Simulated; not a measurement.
Electronic density of states of amorphous Ge₂₀S₄₀Ag, density 2.99 g/cm³, on a 2×2×2 Γ-centred mesh with a Gaussian width of 0.1 eV; energies count from the Fermi level, whose place inside the gap is arbitrary. Cell and mesh are small, so fine structure isn't converged. Calculation: PBE-D3(BJ), scalar-relativistic without spin-orbit coupling (plane waves to 420 eV, PAW). Sampling: a 2×2×2 Γ-centred mesh; Fermi-Dirac width 0.05 eV; collinear spin, started from a total moment of 1 μB (at the end a net moment of 0.8 μB). In the spin-polarised cell the level spacing at the Fermi energy can part levels of unlike spin. So small a spacing is near the smearing width and the bands' dispersion over the mesh, so it is a value of this cell and mesh.

The cell was made by melting and quenching with the CHGNet potential and then relaxed with DFT. The hot cell started wider than the set density and was brought back towards it in steps. It is the lowest in DFT energy of 3 quenches. It is a model cell: composition and starting density were chosen by hand, and all elements were melted together. The geometry includes D3(BJ) dispersion. Its density started from a set value of 2.83 and ended at 2.99 g/cm³. The simulated quench (nominally 96 K/ps over its main leg) is rapid and tends to freeze in more defects than a deposited or slowly cooled glass has. Values belong to this one cell and scatter from quench to quench. Volume and shape were free in the relaxation.

(E - EF (eV), states/(eV atom)): (-12.00, 0.11); (-11.90, 0.31); (-11.80, 0.22); (-11.70, 0.03); (-11.60, 0.00); (-11.50, 0.00); (-11.40, 0.04); (-11.30, 0.14); (-11.20, 0.12); (-11.10, 0.03); (-11.00, 0.00); (-10.90, 0.00); (-10.80, 0.00); (-10.70, 0.00); (-10.60, 0.00); (-10.50, 0.00); (-10.40, 0.00); (-10.30, 0.00); (-10.20, 0.00); (-10.10, 0.00); (-10.00, 0.00); (-9.90, 0.00); (-9.80, 0.04); (-9.70, 0.15); (-9.60, 0.13); (-9.50, 0.14); (-9.40, 0.22); (-9.30, 0.29); (-9.20, 0.38); (-9.10, 0.35); (-9.00, 0.29); (-8.90, 0.29); (-8.80, 0.37); (-8.70, 0.39); (-8.60, 0.30); (-8.50, 0.28); (-8.40, 0.31); (-8.30, 0.22); (-8.20, 0.23); (-8.10, 0.22); (-8.00, 0.21); (-7.90, 0.20); (-7.80, 0.19); (-7.70, 0.19); (-7.60, 0.17); (-7.50, 0.15); (-7.40, 0.16); (-7.30, 0.18); (-7.20, 0.21); (-7.10, 0.19); (-7.00, 0.10); (-6.90, 0.02); (-6.80, 0.00); (-6.70, 0.00); (-6.60, 0.00); (-6.50, 0.00); (-6.40, 0.02); (-6.30, 0.16); (-6.20, 0.41); (-6.10, 0.51); (-6.00, 0.55); (-5.90, 0.54); (-5.80, 0.55); (-5.70, 0.48); (-5.60, 0.49); (-5.50, 0.57); (-5.40, 0.55); (-5.30, 0.62); (-5.20, 0.63); (-5.10, 0.61); (-5.00, 0.67); (-4.90, 0.61); (-4.80, 0.59); (-4.70, 0.56); (-4.60, 0.59); (-4.50, 0.65); (-4.40, 0.64); (-4.30, 0.68); (-4.20, 0.73); (-4.10, 0.76); (-4.00, 0.75); (-3.90, 0.73); (-3.80, 0.78); (-3.70, 0.87); (-3.60, 0.81); (-3.50, 0.75); (-3.40, 0.71); (-3.30, 0.70); (-3.20, 0.67); (-3.10, 0.65); (-3.00, 0.66); (-2.90, 0.67); (-2.80, 0.65); (-2.70, 0.63); (-2.60, 0.66); (-2.50, 0.72); (-2.40, 0.77); (-2.30, 0.80); (-2.20, 0.81); (-2.10, 0.78); (-2.00, 0.80); (-1.90, 0.80); (-1.80, 0.67); (-1.70, 0.66); (-1.60, 0.72); (-1.50, 0.64); (-1.40, 0.57); (-1.30, 0.52); (-1.20, 0.39); (-1.10, 0.29); (-1.00, 0.22); (-0.90, 0.19); (-0.80, 0.17); (-0.70, 0.05); (-0.60, 0.00); (-0.50, 0.00); (-0.40, 0.00); (-0.30, 0.00); (-0.20, 0.04); (-0.10, 0.08); (0.00, 0.06); (0.10, 0.08); (0.20, 0.04); (0.30, 0.01); (0.40, 0.00); (0.50, 0.04); (0.60, 0.19); (0.70, 0.33); (0.80, 0.38); (0.90, 0.40); (1.00, 0.45); (1.10, 0.50); (1.20, 0.58); (1.30, 0.63); (1.40, 0.52); (1.50, 0.41); (1.60, 0.48); (1.70, 0.49); (1.80, 0.42); (1.90, 0.44); (2.00, 0.46); (2.10, 0.44); (2.20, 0.43); (2.30, 0.42); (2.40, 0.42); (2.50, 0.48); (2.60, 0.54); (2.70, 0.57); (2.80, 0.57); (2.90, 0.60); (3.00, 0.60); (3.10, 0.64); (3.20, 0.65)

The level spacing at the Fermi energy on this mesh is 0.16 eV; the broadening fills part of it in the curve.
